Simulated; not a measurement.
Unnamed-code run on Ta₂O₅ (I4/mmm, 7 atoms in the cell): self-consistent single point.

Method: LDA (PW92)+U, PAW files made with PBE (plane waves; the unnamed code).

```xyz
7
Lattice="-2.6517 2.6517 4.7935 2.6517 -2.6517 4.7935 2.6517 2.6517 -4.7935" Properties=species:S:1:pos:R:3 pbc="T T T"
Ta     0.0000     0.0000     1.8991
Ta     0.0000     0.0000     7.6880
O      0.0000     0.0000     0.0000
O     -1.3259     1.3259     2.3968
O      1.3259     1.3259    -2.3968
O      1.3259    -1.3259     2.3968
O      1.3259     1.3259     2.3968
```

Reference input (self-consistent single point, DFT, LDA (PW92), plane waves, PAW files made with PBE): basis.ecutwfc = 420 eV; kpoints.mp_grid.grid = 6 6 6; hamiltonian.xc = lda; hamiltonian.pseudopotentials = {kind: paw} (the program's default PAW files); scf.occupations.method = fixed. This run's input differs from it in these lines:

Unnamed-code input:
```diff
@@ -20,2 +20,6 @@
   pseudopotentials: { paw: { folder: ./paw }, kind: paw }
+  hubbard:
+    sites:
+      - { species: Ta, l: d, u_eff: 7.0 }
+    projectors: ortho-atomic
 scf:
```

Output (repeated stretches shortened):

```
SCF iter   1: F=—  HF=-22137.041035 eV  |F-HF|=—  |Δ(HF+E_count)|=         —  Δρ=7.50e-2  dr2=8.08e0  ethr=3.10e-3  ⟨swp⟩=4.1  Hψ=3542  notcnv=0  defer=123
all-band conjugate gradients solve this SCF's bands
preconditioner: auto → Resta (q_TF=auto, 2.357 Å⁻¹)
SCF iter   2: F=—  HF=-22135.428197 eV  |F-HF|=—  |Δ(HF+E_count)|=    1.61e0  Δρ=3.64e-2  dr2=1.01e0  ethr=3.10e-3  ⟨swp⟩=2.0  Hψ=2028  notcnv=0  defer=90
   [... lines left out ...]
SCF iter   6: F=—  HF=-22135.120420 eV  |F-HF|=—  |Δ(HF+E_count)|=   1.49e-3  Δρ=1.17e-3  dr2=1.57e-3  ethr=4.47e-6  ⟨swp⟩=2.3  Hψ=1655  notcnv=0  defer=148
SCF iter   7: F=—  HF=-22135.120365 eV  |F-HF|=—  |Δ(HF+E_count)|=   5.45e-5  Δρ=2.43e-4  dr2=7.08e-5  ethr=2.81e-6  ⟨swp⟩=2.0  Hψ=1638  notcnv=0  defer=135
SCF iter   8: F=—  HF=-22135.120651 eV  |F-HF|=—  |Δ(HF+E_count)|=   2.85e-4  Δρ=3.91e-5  dr2=2.43e-6  ethr=1.26e-7  ⟨swp⟩=2.0  Hψ=1586  notcnv=0  defer=99
SCF iter   9: F=-22135.120656 eV  HF=-22135.120655 eV  |F-HF|=1.83e-7  |Δ(HF+E_count)|=   4.53e-6  Δρ=6.18e-6  dr2=7.86e-8  ethr=1.79e-10  ⟨swp⟩=11.0  Hψ=5897  notcnv=0
SCF 1 converged in 9 iterations: F = -22135.120656 eV  dr2 = 7.86e-8
Free energy (F): -22135.120656 eV
Internal energy: -22135.120656 eV  (E = F + TS)
E sigma→0 (E₀):  -22135.120656 eV
Fermi energy:    4.181993 eV
--- Forces (eV/Å), atoms counted from 1 ---
  atom   1  Ta     0.00000000     0.00000000     0.13303330
  atom   2  Ta    -0.00000000     0.00000000    -0.13303330
  atom   3  O     -0.00000000     0.00000000     0.00000000
  atom   4  O      0.00000000    -0.00000000    -0.00000000
  atom   5  O      0.00000000     0.00000000     0.00000000
  atom   6  O      0.00000000    -0.00000000    -0.00000000
  atom   7  O      0.00000000     0.00000000     0.00000000
--- Stress (GPa, compression-positive) ---
       -5.679168       0.000000       0.000000
        0.000000      -5.679168       0.000000
       -0.000000      -0.000000      -3.119885
  P = ⅓ Tr σ = -4.8261 GPa (-48.261 kbar)
  The stress holds the Pulay correction. Without it, at fixed plane waves, as pw.x and ABINIT print it: P = -5.1821 GPa
Occupation matrices written to occupation_matrices
```

The run converged in 9 iterations. Against the reference run the pressure goes from -7.19 to -4.83 GPa, the force on the first Ta atom along z reverses from -0.133 to +0.133 eV/Å (so the largest force keeps its size but not its direction) and the gap on the mesh goes from 1.571 to 2.442 eV.

The starting cell comes from a database of computed structures (which also holds hypothetical and non-ambient phases and stackings), without a prior relaxation at this level. This small tetragonal cell is not the ordinary orthorhombic phase of Ta₂O₅. Spin-orbit coupling is off. Spin polarisation is off. The U value is a test value, on a Ta d shell that is formally empty. With a pressure of about -5 GPa the cell is away from its equilibrium volume at this level. The unnamed code's pressure includes its estimate of the finite-basis (Pulay) stress.
